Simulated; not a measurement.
## What uniaxial strain ε_xx = +1.90 % does to CsCl

The reference is CsCl in the CsCl type structure (space group Pm-3m, No. 221; a = 4.205 Å). Axes: x, y, z lie along the cube axes.

The change: the cell is stretched by 1.90 % along x with no lateral relaxation, atoms relaxed at fixed cell.

Method: Kohn–Sham DFT with the PBE functional, run with PAW and 420 eV plane waves, without spin-orbit coupling. k-mesh 8×8×8 (Γ-centred); smearing 0.05 eV (Fermi–Dirac).

```tsv
quantity	base	changed	shift
volume per atom	37.18 Å³	37.89 Å³	+0.71 Å³
space group	Pm-3m (No. 221)	P4/mmm (No. 123)	–
shortest interatomic distance	3.642 Å	3.665 Å	+0.023 Å
energy relative to the base (free energy F)	0 meV/atom	+1.3 meV/atom	+1.3 meV/atom
pressure (mean of the normal stresses, compression positive)	0.01 GPa	-0.25 GPa	-0.26 GPa
band gap	5.01 eV	4.91 eV	-0.10 eV
gap character	direct at Γ	direct at Γ	–
electron mass	0.36 mₑ (at Γ)	0.36 mₑ (at Γ)	–
valence-band top at Γ (three highest levels, from the VBM)	0.00, 0.00, 0.00 eV	0.00, 0.00, -0.05 eV	–
valley order (the lowest conduction-band minima on the path, energy above the VBM, named in the base's zone)	Γ 5.01 eV; M along ⟨110⟩ 5.89 eV	Γ 4.91 eV; M along [101] 5.83 eV; M along [011] 5.85 eV	–
stress (xx, yy, zz, yz, xz, xy; compression positive)	–	(-0.58, -0.08, -0.08, 0.00, 0.00, 0.00) GPa	–
```

Masses are band curvatures over ±0.01 Å⁻¹ around the edge. Whether these cells are dynamically stable was not tested. k-point labels follow each cell's own Brillouin zone.
